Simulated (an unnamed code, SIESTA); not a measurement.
## Code comparison for TaAs (I4_1md, 4 atoms in the cell)

Self-consistent single point.

```
CELL_PARAMETERS angstrom
     -1.74764     1.74764     5.95596
      1.74764    -1.74764     5.95596
      1.74764     1.74764    -5.95596
ATOMIC_POSITIONS crystal
  Ta 0.49997 0.99997 0.50000
  Ta 0.74997 0.74997 0.00000
  As 0.08263 0.58263 0.50000
  As 0.33263 0.33263 0.00000
```

Shared settings, as the unnamed code writes them: kpoints.mp_grid.grid = 8 8 8; magnetization.spin_orbit = true; scf.occupations.method = gaussian; scf.occupations.width = 0.01 Ry. Potentials and cutoffs stand in the table.

| code | model | pressure (GPa) | largest force (eV/Å) | cutoff |
|---|---|---|---|---|
| unnamed code | PBE with spin-orbit coupling, PAW files | -5.34 | 0.006 | default |
| SIESTA | GGA PBE with spin-orbit coupling, numerical atomic orbitals DZP, PseudoDojo PBE fully relativistic norm-conserving potentials (rewritten from UPF to PSML) | – | 0.036 | grid 300 Ry |

A dash marks a value that a program does not give, or that is left out as unsure.

The spread over the programs that give each value: largest force within 0.030 eV/Å.

SIESTA uses small atom-centred bases, whose incompleteness enters pressures, forces and empty levels differently from a plane-wave cutoff.

The starting cell comes from a database of computed structures (which also holds hypothetical and non-ambient phases and stackings), without a prior relaxation at this level. Its lattice was rescaled by a random factor within 2.5 % of one.

Keys are those of the unnamed code.
